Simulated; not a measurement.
A set of cells, compared by their density of states at the Fermi level.

Cell A: Nb (bcc, Im-3m), 1 atom in the cell; spin state with r2SCAN: run without spin, k-point mesh 26×26×26 on the run's own vectors.
```
Nb
1.0
   -1.65217     1.65217     1.65217
    1.65217    -1.65217     1.65217
    1.65217     1.65217    -1.65217
Nb
1
Direct
  0.00000   0.00000   0.00000
```

Cell B: NbH (Cmme), 4 atoms in the cell; this is a cell from a database of computed structures that this text hasn't matched to a measured one; spin state with r2SCAN: run without spin, k-point mesh 12×12×8 on the run's own vectors.
```
CELL_PARAMETERS angstrom
      1.82978    -2.38866     0.00000
      1.82978     2.38866     0.00000
      0.00000     0.00000     4.77935
ATOMIC_POSITIONS crystal
  Nb 0.25000 0.75000 0.26773
  Nb 0.75000 0.25000 0.73227
  H  0.75000 0.75000 0.00000
  H  0.25000 0.25000 0.00000
```

Computed with an electronic-structure code (plane waves, PAW), the program's default PAW set, cutoff 500 eV. The structures are at rest with r2SCAN. Neutral cells; Fermi-Dirac smearing of at most 0.10 eV in the solids, energies taken to zero width. Spin-orbit coupling is left out. A dispersion term ran beside these levels; it doesn't touch the electrons. Both spins, broadened by a Gaussian of 0.2 eV on the run's mesh.

**Question.** What does r2SCAN give for the density of states at the Fermi level of each cell (states/eV per atom)?

**Answer.** 
| system | r2SCAN |
|---|---|
| A | 1.4 |
| B | 0.24 |

With r2SCAN the value of A exceeds that of B.

The program is an electronic-structure code.
